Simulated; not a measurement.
Alloy series in SiC

Base system: SiC in the zinc blende structure (space group F-43m, No. 216; a = 4.3563 Å).

The other end (x = 1) is PdC in the zinc blende structure (space group F-43m, No. 216; a hypothetical phase, not in the database extracts checked): 12.83 Å³/atom, gap zero; this end may not be an ambient phase.

Pd replaces a fraction x of Si; each row is one arrangement (x, atoms in the cell, starting space group or random), fully relaxed.

Level of theory: r2SCAN, no SOC.

Notes on the quantities. deviation of the volume from the linear: Vegard-type) interpolation; mixing energy: to 0.01 eV only: unlike meshes or grids; against an end that may be hypothetical.

```csv
variant,deviation of the volume from the linear,mixing energy,shortest interatomic distance
base,–,–,1.886 Å
"x(Pd) = 0.333, 6 atoms, Imm2",+0.5 %,+0.24 eV/atom,1.865 Å
"x(Pd) = 0.333, 6 atoms, P3m1",-0.7 %,+0.09 eV/atom,1.843 Å
"x(Pd) = 0.5, 8 atoms, Cm",(withheld),+0.12 eV/atom,1.833 Å
"x(Pd) = 0.667, 6 atoms, P3m1",(withheld),(withheld),1.871 Å
```

Q: Complete the table.

A: 
- x(Pd) = 0.5, 8 atoms, Cm, deviation of the volume from the linear: -1.4 %
- x(Pd) = 0.667, 6 atoms, P3m1, deviation of the volume from the linear: -0.4 %
- x(Pd) = 0.667, 6 atoms, P3m1, mixing energy: +0.05 eV/atom

Each cell is one ordered arrangement of few atoms, which overstates ordering effects compared with a random alloy. No phonon test of stability was made. All final runs are without spin polarisation. PdSi2C3 has a high density of states at the Fermi level and may be magnetic at this level.
